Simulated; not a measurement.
For Ru (Fm-3m, No. 225, 1 atom in the cell; start COD 1534914; another form than the element's usual one), PBE (plane waves, PAW) gives:

| Property | Result |
|---|---|
| equilibrium lattice constant a | 3.810 Å |
| bulk modulus | 307 GPa |
| cohesive energy | 6.64 eV/atom |

What does r²SCAN (plane waves, PAW) give for the same quantities?


- lattice constant a: 3.787 Å (falls by 0.6 %)
- bulk modulus: 333 GPa (rises by 8.5 %)
- cohesive energy: 6.17 eV/atom (falls by 0.47 eV/atom)

Changes are worked out from the printed values.

Unless a cell is named, each level is at its own relaxed cell (PBE 13.83, r²SCAN 13.58 Å³/atom).

Caveats: the bulk modulus is −V dP/dV from two relaxed cells at ±2 % in volume (PBE, r²SCAN); the relaxation could not lower the start's symmetry, so the cell can be a saddle point above a distorted one (PBE, r²SCAN). The program's density-functional and Hartree–Fock values are scalar-relativistic unless marked +SOC, with PAW data made under PBE.
